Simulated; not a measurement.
**Response to strain in Al2Cu**

Start from Al2Cu (space group I4/mcm, No. 140; a = 6.006 Å, c = 4.790 Å). Axes: x, y, z lie along a, b, c of the conventional cell.

Strains are applied to the cell and any free atomic positions relax; under biaxial strain the out-of-plane vector relaxes too; under stress the whole cell relaxes.

Method: Kohn–Sham DFT with the r2SCAN functional, run with PAW and 500 eV plane waves, no spin-orbit coupling.

Notes on the quantities. pressure: mean of the normal stresses, compression positive; energy relative to the base: free energy F.

```csv
change,pressure,energy relative to the base,volume per atom,space group
base,0.0 GPa,0 meV/atom,14.40 Å³,I4/mcm (No. 140)
"biaxial strain +0.92 %, plane normal [001], relaxed out of plane",-1.4 GPa,+1.7 meV/atom,14.57 Å³,I4/mcm (No. 140)
"biaxial strain +0.96 %, plane normal [001], relaxed out of plane",-1.4 GPa,[?],[?],I4/mcm (No. 140)
"biaxial strain +4.52 %, plane normal [001], relaxed out of plane",-6.2 GPa,+40 meV/atom,15.40 Å³,I4/mcm (No. 140)
isotropic strain −3.49 %,15.5 GPa,+64 meV/atom,12.94 Å³,I4/mcm (No. 140)
isotropic strain +4.43 %,-11.0 GPa,+77 meV/atom,16.40 Å³,I4/mcm (No. 140)
isotropic strain +5.84 %,-13.0 GPa,+128 meV/atom,17.07 Å³,I4/mcm (No. 140)
uniaxial strain ε_yy = −3.63 %,4.7 GPa,+11 meV/atom,13.87 Å³,Ibam (No. 72)
tensor shear ε_xy = −2.75 %,0.3 GPa,+6.2 meV/atom,14.39 Å³,Fmmm (No. 69)
"uniaxial stress, 1 GPa tension along x",–,+0.3 meV/atom,14.44 Å³,Ibam (No. 72)
```

**Question.** What belongs in the blanks?

**Answer.** 
- biaxial strain +0.96 %, plane normal [001], relaxed out of plane, energy relative to the base: +1.9 meV/atom
- biaxial strain +0.96 %, plane normal [001], relaxed out of plane, volume per atom: 14.58 Å³

A biaxial case was relaxed in a doubled cell and then solved in the primitive one. Without a gap, meshes like the base's 12×12×12 leave anisotropic stresses uncertain by several tenths of a GPa, and small strain energies with them. Beyond what the load breaks, stability against distortions was not tested. All final runs are without spin polarisation.
